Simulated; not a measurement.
Step by step: energy of the free TaS2(0001) layer (cell A) over TaS2 (P6₃/mmc)

Subject: the energy of the free TaS2(0001) layer (cell A) over TaS2 (P6₃/mmc). Reaction: TaS2 (P6₃/mmc) → cell A. Negative: the products are lower in energy. The value is per atom of the right-hand side.

A: a layer of TaS2 (P6₃/mmc), 3 atoms, hexagonal cell of 3.30 Å (9.4 Å²), symmetry P-6m2 within 0.02 Å, 3.1 Å thick under 16 Å of vacuum, in-plane vectors held at the crystal's; planes from bottom to top: S | Ta | S; all atoms within 0.5 Å of the crystal's sites, in a cell too small to show a reconstruction; spin state with PBE: no moments.

Method: PAW, neutral cells at 0 K with nuclei at rest, on structures from PBE+D3(BJ). The program runs with its default PAW set. Other levels take these structures. The lattices are those relaxed with PBE+D3(BJ), so at other levels the solids can be strained, which adds to the spread. A dispersion term (D3(BJ), or D4 for r2SCAN) was computed beside these levels and is taken off wherever the name lacks it. The runs are scalar-relativistic, without spin-orbit coupling.

Total energies of the cells in eV, at zero smearing width. They compare only within one column; the weights balance every element.

| cell | atoms | weight | PBE | RPBE |
|---|---|---|---|---|
| A: TaS2(0001) layer | 3 | +1 | -11739.53921 | -11759.01682 |
| TaS2 (P6₃/mmc) | 6 | −1/2 | -23478.94503 | -23517.62880 |

PBE: (-11739.53921) − 1/2 × (-23478.94503) = -0.067 eV; dividing by 3 atoms gives -22 meV/atom.

RPBE: (-11759.01682) − 1/2 × (-23517.62880) = -0.202 eV; dividing by 3 atoms gives -67 meV/atom.

Both levels lack the dispersion that holds the layers together, so the negative values are a failure of these levels at this spacing and don't mean that the crystal comes apart by itself. With PBE+D3(BJ) the crystal is lower in energy than the free layer.
